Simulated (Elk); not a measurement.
Band structure of RuAl (P1, 2 atoms in the cell).

```yaml
crystal:
  lattice:
    - [2.99000, 0.00000, 0.00000]
    - [0.00000, 2.99000, 0.00000]
    - [0.00000, 0.00000, 2.99000]
  atoms:
    - { symbol: Al, position: [0.49754, 0.49206, 0.49458] }
    - { symbol: Ru, position: [0.00246, 0.00794, 0.00542] }
```

Computed with Elk 10.2.4 with PBE, all-electron FP-LAPW, Elk's shipped species files, APW+lo basis with extra local orbitals.

Settings: xctype = 20; rgkmax = 7.5; stype = 0; swidth = 0.00183747 Ha; ngridk = 7 7 7; gmaxvr = 14 1/bohr; nxlo = 2; lorbcnd = true; rmtscf = 0.94; lmaxi = 3; maxscl = 100.

The starting cell has typed, rounded lattice constants, without a prior relaxation at this level. Its atoms were displaced at random from the sites of space group no. 221. Spin polarisation is off. Values depend on the basis (sphere radii, cutoffs, local orbitals), which need not be converged.

Levels in eV from the Fermi level, bands 9 to 16:
| point | 9 | 10 | 11 | 12 | 13 | 14 | 15 | 16 |
|---|---|---|---|---|---|---|---|---|
| Γ | -3.62 | -3.62 | 0.15 | 0.16 | 0.16 | 6.02 | 6.02 | 6.03 |
| X | -5.54 | -2.82 | -1.65 | -1.65 | 0.40 | 2.27 | 7.39 | 10.96 |
| M | -3.12 | -1.44 | -1.44 | -1.19 | -1.19 | 1.51 | 5.28 | 6.21 |
| R | -4.69 | -4.69 | 1.60 | 1.60 | 2.51 | 4.07 | 4.08 | 4.08 |

Bands cross the Fermi level along this path, so the cell is metallic at this level.
